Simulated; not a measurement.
```yaml
crystal:
  lattice:
    - [4.04775, 0.00000, 0.00000]
    - [0.00000, 6.64665, 0.00000]
    - [0.00000, 0.00000, 22.01225]
  atoms:
    - { symbol: In, position: [0.00000, 0.00820, 0.00369] }
    - { symbol: P, position: [0.00000, 0.38529, 0.99449] }
    - { symbol: In, position: [0.50000, 0.49459, 0.05513] }
    - { symbol: P, position: [0.50000, 0.87641, 0.06009] }
    - { symbol: In, position: [0.50000, 0.99846, 0.17090] }
    - { symbol: P, position: [0.50000, 0.37885, 0.16641] }
    - { symbol: In, position: [0.00000, 0.49759, 0.22590] }
    - { symbol: P, position: [0.00000, 0.87823, 0.23015] }
    - { symbol: In, position: [0.00000, 0.99759, 0.34096] }
    - { symbol: P, position: [0.00000, 0.37823, 0.33672] }
    - { symbol: In, position: [0.50000, 0.49846, 0.39597] }
    - { symbol: P, position: [0.50000, 0.87885, 0.40046] }
    - { symbol: In, position: [0.50000, 0.99459, 0.51173] }
    - { symbol: P, position: [0.50000, 0.37641, 0.50677] }
    - { symbol: In, position: [0.00000, 0.50820, 0.56318] }
    - { symbol: P, position: [0.00000, 0.88529, 0.57237] }
    - { symbol: Zn, position: [0.00000, 0.99122, 0.67398] }
    - { symbol: Se, position: [0.00000, 0.36939, 0.67834] }
    - { symbol: Zn, position: [0.50000, 0.50283, 0.73097] }
    - { symbol: Se, position: [0.50000, 0.87495, 0.73034] }
    - { symbol: Zn, position: [0.50000, 0.00283, 0.83590] }
    - { symbol: Se, position: [0.50000, 0.37495, 0.83653] }
    - { symbol: Zn, position: [0.00000, 0.49122, 0.89289] }
    - { symbol: Se, position: [0.00000, 0.86939, 0.88852] }
```

The numbers are results of PBE (plane waves to 420 eV, PAW), not measurements. Spin–orbit coupling is left out; PBE gaps are too small against experiment. Its k-point mesh 6×4×1, Fermi–Dirac width 0.01 eV.

Question: This cell holds two materials in layers. Name them, and give its gap.

Answer: A (10-10) superlattice of 4 layers of InP and 2 of ZnSe (both in the wurtzite type), in-plane lattice that of ZnSe; the cell holds In8P8Zn4Se4 (InP and ZnSe held in this type, which need not be the stable form).
| Property | Value |
|---|---|
| strain of bulk InP held on this lattice, in plane and along the normal | -3.80 and -3.69 %, then +2.89 % |
| PBE gap of the superlattice over the mesh and listed points off it | 0.63 eV |
